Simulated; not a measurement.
## The (110) surface of zinc-blende CuI in its 1x1 cell (cut with top plane Cu + I, bottom plane Cu + I), outermost plane spacing 2.15 Å in the ideal cut

The numbers are results of PBE (plane waves to 420 eV, PAW), not measurements.

Set-up: 12 atoms, Cu6I6, 10.7 Å thick at the start; mesh 6x4x1; 0.025 eV smearing; dipole correction on; all atoms relaxed; symmetry of the start imposed; no spin, no spin-orbit, no U.

The surface energy (mean of both faces) is 0.08 J/m², the surface energy before relaxation is 0.30 J/m² and the ionisation potential (bulk valence edge below the top vacuum level) is 4.65 eV. The electron affinity (the ionisation potential less the bulk band gap) comes out as 3.55 eV. The gap of the slab on its k-mesh comes out as 1.46 eV and the highest filled level below the top vacuum level comes out as 4.67 eV. The energy released by relaxation comes out as 0.70 eV and the cost is very roughly 15 core-minutes.
